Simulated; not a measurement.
# Effective masses and thermopower of SiC (I-4m2)

Input:

```
CELL_PARAMETERS angstrom
      0.00000     2.26507     2.11399
      2.26507     0.00000     2.11399
      2.26507     2.26507     0.00000
ATOMIC_POSITIONS crystal
  Si 0.00000 0.00000 0.00000
  C  0.25000 0.25000 0.25000
```

Level of theory: PBE with spin-orbit coupling, rigid bands (plane waves, PAW). Condition of this run: biaxial stress in (001) of -15 GPa (compression positive) (the target of the relaxation). Geometry: cell and atoms relaxed with PBEsol, then loaded as said.

| Item | Value |
|---|---|
| band gap | 0.75 eV |
| electron conductivity mass (300 K, dilute) | 0.26 (x), 0.26 (y), 0.63 (z) mₑ |
| hole conductivity mass (300 K, dilute) | 0.67 (x), 0.67 (y), 0.50 (z) mₑ |
| effective density of states N_c (300 K) | 5.3e18 cm⁻³ |
| effective density of states N_v (300 K) | 1.1e19 cm⁻³ |
| density-of-states mass, electrons | 0.35 mₑ |
| density-of-states mass, holes | 0.56 mₑ |
| Seebeck coefficient, n-type 1e19 cm⁻³, 300 K | -171 μV/K |
| Seebeck coefficient, p-type 1e19 cm⁻³, 300 K | 236 μV/K |

Rigid bands; masses and Seebeck coefficients take one relaxation time τ for all states and one kind of carrier; polarons and phonon drag are left out. Geometry: cell and atoms relaxed with PBEsol.
